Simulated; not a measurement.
A periodic model of amorphous Si24O48 on hcp Ti (0001): Atoms 1 to 48 are the crystal's; the lateral cell is the crystal's, and c was relaxed. No test for moments was run.

```xyz
120
Lattice="8.8159 0.0000 0.0000 0.0000 10.1797 0.0000 0.0000 0.0000 19.5974" Properties=species:S:1:pos:R:3 pbc="T T T"
Ti     3.1789     1.0876    18.8283
Ti     0.2452     3.3315     0.1558
Ti     1.6072     5.9121     0.0272
Ti     0.8438     8.2505    17.8526
Ti     6.4869     1.6239     0.6421
Ti     1.5587     4.0821    17.4789
Ti     5.2643     7.2874    18.8806
Ti     3.0762     8.6613    19.5535
Ti     0.0797     0.7379    18.4544
Ti     4.0208     4.6221    18.7670
Ti     7.4624     5.6787    19.5186
Ti     7.5749     8.7185     0.0709
Ti     8.8039     1.8168     2.5715
Ti     1.6680     4.2788     2.5307
Ti     0.0890     6.7450     2.4595
Ti     1.7257     9.3059     2.4710
Ti     3.0258     1.7011     2.4377
Ti     4.5619     4.1145     2.3329
Ti     3.1722     6.7874     2.3792
Ti     4.7802     9.4778     1.8717
Ti     5.9535     1.6647     3.1259
Ti     7.4001     4.2436     2.5401
Ti     6.0453     6.8569     2.3311
Ti     7.4666     9.7042     2.5894
Ti     1.4493     0.9711     4.7528
Ti     0.0627     3.4632     4.8166
Ti     1.6100     6.0816     4.7422
Ti     0.0010     8.4043     5.0692
Ti     4.1816     0.7578     4.9885
Ti     3.0816     3.4001     4.7216
Ti     4.5756     5.8394     4.5872
Ti     3.2304     8.3862     4.6166
Ti     7.5022     0.6303     5.1932
Ti     6.0155     3.4309     4.9641
Ti     7.5304     5.9478     4.7915
Ti     5.9997     8.5054     4.5588
Ti     0.1362     1.8787     7.3671
Ti     1.5851     4.4171     7.2317
Ti     0.2749     6.7205     7.4099
Ti     1.9537     9.5118     6.8989
Ti     2.8444     2.0389     7.3173
Ti     4.9308     4.1335     7.6585
Ti     3.2698     6.7883     7.0871
Ti     4.7589     8.9903     7.0183
Ti     5.6597     1.4998     7.2171
Ti     7.6332     4.3806     7.5743
Ti     6.3178     6.8496     7.3224
Ti     8.0116     9.1621     7.7026
Si     5.8870     9.5741     9.9619
Si     5.3635     9.8785    18.8133
Si     2.1010     8.7229     9.5436
Si     0.3845     3.7971    11.7325
Si     6.2039     8.8512    13.7791
Si     2.8802     3.0125    10.0052
Si     8.5739     1.1961    10.4834
Si     5.1496     5.7735    10.2350
Si     5.1779     1.7283    13.8273
Si     3.0842     6.8077    17.7963
Si     7.0237     3.5369    15.3726
Si     1.7564     0.9202     9.3412
Si     3.6931     7.6131    10.9060
Si     0.6022     3.7620    14.8542
Si     1.6090     8.2627    12.7413
Si     7.5738     9.2541    16.7972
Si     6.1052     2.6970     9.4274
Si     7.5903     6.1176    10.1579
Si     3.1439     2.0394    16.3453
Si     2.1687     6.4239    15.0533
Si     7.5997     9.1443    11.4889
Si     6.4975     2.1205    17.3741
Si     5.1830     5.7939    13.9014
Si     4.8674     3.5031    11.1742
O      1.3641     2.2981    18.4166
O      0.7196     8.2986     8.6335
O      3.1793     8.4279     8.2125
O      6.1338     8.6655     8.5157
O      8.6246     2.2567    11.7812
O      3.6650     5.9038    14.6953
O      6.6208     2.3727    14.2633
O      4.6146     2.5507    12.5408
O      3.1727     5.0311     1.1144
O      2.9132     0.1177     1.2238
O      3.0219     3.8164     8.4828
O      7.5862     2.4271    18.6736
O      1.7847     9.8238    18.4934
O      6.1534     4.9202    15.0223
O      5.7847     5.3973    18.7109
O      4.0967     1.9931    15.0192
O      0.1455     5.1396     6.0026
O      3.1386     5.0801     5.9751
O      1.2404     5.1500    15.6255
O      1.6759     3.8815    10.7454
O      0.1419     5.0438     1.3335
O      4.4580     9.0826    10.6055
O      0.0242     7.1917    19.2508
O      0.9065     4.0446    13.2788
O      0.0692     8.5708     1.8731
O      8.0462     7.5846    10.9045
O      6.1093     5.0806     6.1687
O      7.3925     0.7124     7.2088
O      3.9276     0.5031     7.1341
O      8.1537     4.9592    11.2691
O      0.0538     4.8073    18.3492
O      4.5200     7.5512     1.1178
O      1.5914     2.6786    15.6844
O      4.7425     6.0181     8.4854
O      4.4554     2.7377     6.1283
O      6.9116     8.9428    15.2971
O      5.3687     0.1308    13.5636
O      4.7966     7.4246     5.8162
O      5.6575     0.9392     9.3342
O      1.5081     2.7048     5.9840
O      3.4878     3.5105    17.2484
O      1.5108     2.5646     1.4570
O      2.2200     7.4466    16.3440
O      7.8111     2.3715     9.3711
O      8.2417     0.5436     0.7717
O      7.5640     0.8288    16.8165
O      1.2358     7.1801    13.9494
O      3.1718     7.7062    12.4723
```

Method: PBE, scalar-relativistic without spin-orbit coupling (plane waves to 420 eV, PAW).

The film was packed at random, melted and quenched on the CHGNet potential while the crystal's atoms were held, annealed with the faces free, and all was then relaxed with DFT. O atoms were pushed apart under 1.9 Å during the dynamics, to hinder bonds among them. The hot cell started wider than the set density and was brought back towards it in steps. It is the lowest in DFT energy of 8 quenches. It is a model cell: composition and starting density were chosen by hand. No dispersion term was used.

Cut-offs for bonds: Ti-Ti 3.12 Å, Ti-Si 2.78 Å, Ti-O 2.50 Å, Si-Si 2.60 Å, Si-O 2.00 Å, O-O 1.58 Å. Two cations that share two anions don't count as bonded, nor two that share one unless they lie closer than Ti-Ti 3.04 Å, Ti-Si 2.71 Å, Si-Si 2.38 Å.

Which bonds join crystal and film, and how many per nm² of interface (two interfaces a cell)?

Ti-O: 123 (68.5 per nm²), Ti-Si: 18 (10.0 per nm²).

Give the coordination and bond lengths of the film's atoms.


Mean coordination of Si by anions: 2.04 (2 with 0, 4 with 1, 12 with 2, 3 with 3, 3 with 4); 42 close contacts or bonds to cations besides
Mean coordination of O: 3.58 (15 with 2, 8 with 3, 13 with 4, 6 with 5, 6 with 6)
Mean Si-O bond: 1.693 Å (spread 0.054 Å, 49 counted)
Mean Si-Si bond: 2.408 Å (spread 0.069 Å, 12 counted)
Bond angle at Si: mean 103.6°, spread 21.1°
Bond angle at O: mean 109.4°, spread 30.1°

How many Si atoms have 0, 1, 2, 3 and 4 or more oxygen neighbours?

0: 2, 1: 4, 2: 12, 3: 3, 4: 3.
